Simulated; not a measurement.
# GaN: pressure series

Consider GaN in the zinc blende structure (space group F-43m, No. 216; a = 4.498 Å).

Cell and atoms are relaxed at each pressure.

All numbers come from PBEsol, scalar-relativistic without spin-orbit coupling, earlier PAW set.

```tsv
pressure (GPa)	volume per atom (Å³/atom)
-2	11.501
-1	?
0	11.378
1.8	11.272
4.2	11.138
9	10.893
18	10.499
45	9.630
60	9.269
```

Problem. Fit the third-order Birch–Murnaghan form P(V) = (3B₀/2)[(V₀/V)^(7/3) − (V₀/V)^(5/3)]·[1 + (3/4)(B₀′ − 4)((V₀/V)^(2/3) − 1)] (squares taken in P) to the rows shown and predict the withheld row.

Solution. Least squares on the printed values gives V₀ = 11.377 Å³/atom, B₀ = 189 GPa, B₀′ = 4.3; this predicts 11.438 Å³/atom, and the run gives 11.438 Å³/atom, in agreement.

Load acts through the strain it causes; cell and atoms are relaxed under it. No phonon test of stability was made. Tetrahedral semiconductors of this kind turn to denser phases somewhere between about 1 and 50 GPa; those were not computed, so compressed cells here can lie past the real transition. This is not the structure that GaN has at room temperature and ambient pressure.
